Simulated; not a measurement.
Terminations of the (210) face of zinc-blende GaSb against the chemical potential of Sb. Δμ(Sb) runs from -0.32 eV (Ga-rich) to 0 (Sb-rich), a span set by the bulk's formation energy; reservoirs: alpha gallium, rhombohedral Sb. Values are surface energies in J/m², without vibrational terms. Labels give the top and bottom planes; other terminations than these are not in the comparison. The slabs are relaxed in 1×1 surface cells, so reconstructions with larger cells are left out.

Level of theory: PBE (plane waves to 420 eV, PAW).

Terminations: Sb / Sb (excess 1 Sb); Ga / Ga (excess 1 Ga).

**Question.** Which termination is lowest at each limit, and at what surface energy?

**Answer.** Ga-rich: Sb / Sb (excess 1 Sb), 0.65 J/m²; Sb-rich: Sb / Sb (excess 1 Sb), 0.59 J/m².
